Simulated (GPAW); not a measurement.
# Input and output of a self-consistent single point for Mo3Si (Pm-3n, 8 atoms in the cell) (GPAW)

Level of theory: PBE, GPAW PAW datasets PBE (gpaw-data 1.0.1) (plane waves; GPAW).

Input as run:

```python
from ase import Atoms
from ase.units import GPa
from gpaw import GPAW

atoms = Atoms(['Si', 'Si', 'Mo', 'Mo', 'Mo', 'Mo', 'Mo', 'Mo'],
              cell=[[4.938900, 0.000000, 0.000000],
                    [0.000000, 4.938900, 0.000000],
                    [0.000000, 0.000000, 4.938900]],
              scaled_positions=[[0.500000, 0.500000, 0.500000],
                                [0.000000, 0.000000, 0.000000],
                                [0.250000, 0.000000, 0.500000],
                                [0.500000, 0.250000, 0.000000],
                                [0.500000, 0.750000, 0.000000],
                                [0.750000, 0.000000, 0.500000],
                                [0.000000, 0.500000, 0.750000],
                                [0.000000, 0.500000, 0.250000]],
              pbc=True)

calc = GPAW(mode={'name': 'pw', 'ecut': 600},
            xc='PBE',
            kpts=(5, 5, 5),
            occupations={'name': 'methfessel-paxton', 'width': 0.2, 'order': 0},
            nbands=-16,
            convergence={'density': 1e-05, 'energy': 1e-05},
            symmetry={'symmorphic': False, 'tolerance': 0.0005},
            maxiter=100)

atoms.calc = calc

energy = atoms.get_potential_energy()
print('Energy (eV):', round(energy, 6))
forces = atoms.get_forces()
print('Forces (eV/Ang):')
print(forces.round(5))
stress = atoms.get_stress()
print('Stress (GPa, Voigt):', (stress / GPa).round(4))
```

Log, with long lists cut:

```
Input parameters:
  convergence: {density: 1e-05,
                energy: 1e-05}
  kpts: [5 5 5]
  maxiter: 100
  mode: {ecut: 600,
         name: pw}
  nbands: -16
  occupations: {name: methfessel-paxton,
                order: 0,
                width: 0.2}
  symmetry: {symmorphic: False,
             tolerance: 0.0005}
  xc: PBE

species:
  Si:
    name: Silicon
    Z: 14.0
    valence: 4
    core: 10
    charge: 0.0
    file: Si.PBE.gz

    # Using partial waves for Si as LCAO basis

  Mo:
    name: Molybdenum
    Z: 42.0
    valence: 14
    core: 28
    charge: 0.0
    file: Mo.PBE.gz

    # Using partial waves for Mo as LCAO basis

Reference energy: -676577.124290  # eV

Spin-paired calculation

Convergence criteria:
 Maximum [total energy] change in last 3 cyles: 1e-05 eV / valence electron
 Maximum integral of absolute [dens]ity change: 1e-05 electrons / valence electron
 Maximum integral of absolute [eigenst]ate change: 4e-08 eV^2 / valence electron
 Maximum number of scf [iter]ations: 100

Symmetries present (total): 48
Symmetries with fractional translations: 24
125 k-points: 5 x 5 x 5 Monkhorst-Pack grid
10 k-points in the irreducible part of the Brillouin zone
       k-points in crystal coordinates                weights
   0:     0.00000000    0.00000000    0.00000000          1/125
   1:     0.20000000    0.00000000    0.00000000          6/125
   2:     0.20000000    0.20000000    0.00000000         12/125
   [... 7 lines left out ...]

Wave functions: Plane wave expansion
  Cutoff energy: 600.000 eV
  Number of coefficients (min, max): 3959, 4036
  Pulay-stress correction: 0.000000 eV/Ang^3 (de/decut=0.000000)

Occupation numbers: Methfessel-Paxton:
  width: 0.2000  # eV
  order: 0

Eigensolver

Densities:
  Coarse grid: 28*28*28 grid
  Fine grid: 56*56*56 grid
  Total Charge: 0.000000

Density mixing:
  Method: separate
  Backend: pulay
  Linear mixing parameter: 0.05
  old densities: 5
  Damping of long wavelength oscillations: 50

Hamiltonian:
  XC and Coulomb potentials evaluated on a 56*56*56 grid
  External potential:
    NoExternalPotential

XC parameters: PBE with 2 nearest neighbor stencil

Number of atoms: 8
Number of atomic orbitals: 86
Number of bands in calculation: 62
Number of valence electrons: 92
Bands to converge: occupied

Density initialized from atomic densities
  62 bands from LCAO basis set

Atomic positions and initial magnetic moments

Positions:
   0 Si     2.469450    2.469450    2.469450    ( 0.0000,  0.0000,  0.0000)
   1 Si     0.000000    0.000000    0.000000    ( 0.0000,  0.0000,  0.0000)
   2 Mo     1.234725    0.000000    2.469450    ( 0.0000,  0.0000,  0.0000)
   3 Mo     2.469450    1.234725    0.000000    ( 0.0000,  0.0000,  0.0000)
   4 Mo     2.469450    3.704175    0.000000    ( 0.0000,  0.0000,  0.0000)
   5 Mo     3.704175    0.000000    2.469450    ( 0.0000,  0.0000,  0.0000)
   6 Mo     0.000000    2.469450    3.704175    ( 0.0000,  0.0000,  0.0000)
   7 Mo     0.000000    2.469450    1.234725    ( 0.0000,  0.0000,  0.0000)

Unit cell:
           periodic     x           y           z      points  spacing
  1. axis:    yes    4.938900    0.000000    0.000000    28     0.1764
  2. axis:    yes    0.000000    4.938900    0.000000    28     0.1764
  3. axis:    yes    0.000000    0.000000    4.938900    28     0.1764

  Lengths:   4.938900   4.938900   4.938900
  Angles:   90.000000  90.000000  90.000000

Effective grid spacing dv^(1/3) = 0.1764

     iter     time        total  log10-change:
                         energy   eigst   dens
iter:   1 --:--:--   -85.670649
iter:   2 --:--:--   -85.237773   -0.36  -1.17
iter:   3 --:--:--   -81.390791   -0.20  -1.19
iter:   4 --:--:--   -81.266581   -1.54  -1.63
iter:   5 --:--:--   -82.410723   -0.62  -1.64
iter:   6 --:--:--   -81.453069   -0.71  -1.53
   [... 4 lines left out ...]
iter:  11 --:--:--   -80.970526   -3.48  -2.67
iter:  12 --:--:--   -80.966484   -3.50  -2.76
iter:  13 --:--:--   -80.967435   -3.28  -3.16
iter:  14 --:--:--   -80.966855   -4.74  -3.15
iter:  15 --:--:--   -80.966111   -4.59  -3.23
iter:  16 --:--:--   -80.966935c  -4.56  -3.74
iter:  17 --:--:--   -80.966588c  -6.14  -3.23
iter:  18 --:--:--   -80.966115c  -4.70  -3.29
iter:  19 --:--:--   -80.966076c  -4.59  -3.68
iter:  20 --:--:--   -80.966061c  -5.69  -4.00
iter:  21 --:--:--   -80.966053c  -7.27  -4.10
iter:  22 --:--:--   -80.966207c  -4.74  -4.23
iter:  23 --:--:--   -80.966046c  -5.09  -3.60
iter:  24 --:--:--   -80.966048c  -6.17  -4.64
iter:  25 --:--:--   -80.966048c  -7.41c -4.60
iter:  26 --:--:--   -80.966092c  -5.42  -4.66
iter:  27 --:--:--   -80.966080c  -6.98  -3.91
iter:  28 --:--:--   -80.966047c  -5.62  -3.95
iter:  29 --:--:--   -80.966050c  -7.50c -4.96
iter:  30 --:--:--   -80.966050c  -6.16  -4.78
iter:  31 --:--:--   -80.966050c  -7.31  -4.37
iter:  32 --:--:--   -80.966049c  -6.28  -4.35
iter:  33 --:--:--   -80.966049c  -7.81c -5.01c

Converged after 33 iterations.

Dipole moment: (-0.000000, -0.000000, -0.000000) |e|*Ang

Energy contributions relative to reference atoms: (reference = -676577.124290)

Kinetic:        -74.220718
Potential:      +45.243717
External:        +0.000000
XC:             -50.166134
Entropy (-ST):   -0.070237
Local:           -1.787796
SIC:             +0.000000
--------------------------
Free energy:    -81.001167
Extrapolated:   -80.966049

Showing only first 2 kpts
 Kpt  Band  Eigenvalues  Occupancy
  0    44     14.01846    0.00000
  0    45     14.01846    0.00000
  0    46     14.01846    0.00000
  0    47     14.75988    0.00000

  1    44     13.41627    0.00006
  1    45     13.81885    0.00000
  1    46     13.81885    0.00000
  1    47     14.61103    0.00000

Fermi level: 12.84691

No gap
No difference between direct/indirect transitions
Energy (eV): -80.966049

Forces in eV/Ang:
  0 Si   -0.00000   -0.00000   -0.00000
  1 Si    0.00000    0.00000    0.00000
  2 Mo    0.00000    0.00000    0.00000
  3 Mo    0.00000    0.00000    0.00000
  4 Mo    0.00000   -0.00000    0.00000
  5 Mo    0.00000    0.00000    0.00000
  6 Mo    0.00000    0.00000    0.00000
  7 Mo    0.00000    0.00000    0.00000

Stress tensor:
     0.032693     0.000000     0.000000
     0.000000     0.032693     0.000000
     0.000000     0.000000     0.032693
Stress (GPa, Voigt): [5.238 5.238 5.238 0.    0.    0.   ]
```

The run converged in 33 iterations. GPAW prints stress with tension positive.

The starting cell has typed, rounded lattice constants, without a prior relaxation at this level. Its lattice was rescaled by a random factor within 2.5 % of one. Spin polarisation is off. With a pressure of about -5 GPa the cell is away from its equilibrium volume at this level.

Cost on one core of a shared machine: roughly 90 s of CPU time.
